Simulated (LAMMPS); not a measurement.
Molecular dynamics of HgS (zinc blende), a cell 112 Å long along the (111) normal (3168 atoms) with 65 % of it melted and the whole then held at 990 K and zero normal pressure.

Method: classical MD, pair style sw, file CdTeZnSeHgS0.sw; code LAMMPS.

| t (ps) | crystalline share |
|---|---|
| 0.000 | 0.347 |
| 15.00 | 0.347 |
| 30.00 | 0.352 |
| 45.00 | 0.359 |
| 60.00 | 0.362 |
| 75.00 | 0.363 |
| 90.00 | 0.374 |
| 105.0 | 0.397 |
| 120.0 | 0.399 |
| 135.0 | 0.413 |
| 150.0 | 0.418 |
| 165.0 | 0.429 |
| 180.0 | 0.433 |
| 195.0 | 0.451 |
| 210.0 | 0.456 |
| 225.0 | 0.460 |
| 240.0 | 0.468 |
| 255.0 | 0.468 |
| 270.0 | 0.482 |
| 285.0 | 0.486 |
| 300.0 | 0.474 |
| 315.0 | 0.477 |
| 330.0 | 0.489 |
| 345.0 | 0.491 |
| 360.0 | 0.507 |
| 375.0 | 0.510 |
| 390.0 | 0.523 |
| 405.0 | 0.536 |
| 420.0 | 0.538 |
| 435.0 | 0.564 |
| 450.0 | 0.569 |
| 465.0 | 0.579 |
| 480.0 | 0.581 |
| 495.0 | 0.606 |
| 510.0 | 0.606 |
| 525.0 | 0.632 |
| 540.0 | 0.636 |
| 555.0 | 0.646 |
| 570.0 | 0.666 |
| 585.0 | 0.671 |
| 600.0 | 0.656 |

**Question.** Read off the interface speed (growth positive), the direction.

**Answer.** The speed of each of the two interfaces is the slope of the share times half the cell length. interface speed (growth positive): 3.0 ± 0.1 m/s; direction: the crystal grows.

Caution: at ambient pressure real HgS sublimes or decomposes before or as it melts, so this liquid is the model's. Caution: in nature this polymorph isn't the stable one over the whole range of temperature at this pressure, and short runs keep a crystal in its starting form.
